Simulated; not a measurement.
Amorphous Si₂₈O₂₈C₁₄, 70 atoms at 2.25 g/cm³, one PBE-relaxed geometry, zone centre. Methods: PBE, scalar-relativistic without spin-orbit coupling; r2SCAN, scalar-relativistic without spin-orbit coupling; HSE06, scalar-relativistic without spin-orbit coupling. Plane waves to 420 eV (r2SCAN 500 eV); exact exchange is cut at the cell's faces. At the zone centre all three runs end with local moments that cancel to a total of zero (absolute magnetisation 1.6 μB per cell in PBE, 2.2 μB in r2SCAN and HSE06). The spacings belong to this spin state, whose stability was not checked. In the spin-polarised cell the level spacing at the Fermi energy can part levels of unlike spin. It changes with the k-mesh, so it is a value of this cell and mesh.

Preparation: random packing, a CHGNet melt and quench, and a DFT relaxation. O atoms were pushed apart under 1.9 Å during the dynamics, to hinder bonds among them. The hot cell was widened where its pressure passed 15 GPa and was brought back towards the set density. It is the lowest in DFT energy of 2 quenches. It is a model cell: composition and starting density were chosen by hand, and all elements were melted together. No dispersion term was used. Its density started from a set value of 2.14 and ended at 2.25 g/cm³. The simulated quench (nominally 200 K/ps over its main leg) is rapid and tends to freeze in more defects than a deposited or slowly cooled glass has. A cell of this size samples the disorder only roughly. The volume was free in the relaxation, at fixed shape. Stress components on the final sampling reach 1.4 GPa. On a 2×2×2 Γ-centred mesh force components of up to 0.25 eV/Å stay, since the relaxation ran on the zone centre alone.

The relaxation ran on the zone centre alone. At PBE the level spacing at the Fermi energy is 0.17 eV on a 2×2×2 Γ-centred mesh, and the spacing at the zone centre alone 0.39 eV.

Question: What zone-centre spacing does r2SCAN give, roughly?

Answer: 0.61 eV (+0.22 eV against PBE).

Question: What zone-centre spacing does HSE06 give, roughly?

Answer: 0.97 eV (+0.57 eV against PBE).

The highest filled and the lowest empty state spread over these numbers of atoms (participation numbers): PBE: 19.5 and 14.3; r2SCAN: 17.5 and 12.5; HSE06: 16.5 and 10.3.
